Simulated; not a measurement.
The parent structure is MgO in the rock salt structure (space group Fm-3m, No. 225; a = 4.254 Å). Axes: x, y, z lie along the cube axes.

Method: PBE (plane waves to 420 eV, PAW, no spin-orbit coupling), earlier PAW set.

Base values:

```
Item                Result
-------------  -----------
Gap character  direct at Γ
```

The change: compressive biaxial strain of 1.89 % in the plane normal to [001], as in epitaxy on a mismatched substrate; the out-of-plane cell vector and the atoms relax.

### Question
What does the calculation give for the energy relative to the base after the change?

### Answer
The energy increases by 6.9 meV/atom.

### Question
What does the calculation give for the out-of-plane strain after the change?

### Answer
The out-of-plane strain is +1.35 %.

### Question
Estimate the effect on the gap character.

### Answer
The gap character is still direct at Γ.

Whether these cells are dynamically stable was not tested. k-point labels follow each cell's own Brillouin zone.

The program is a first-principles code.
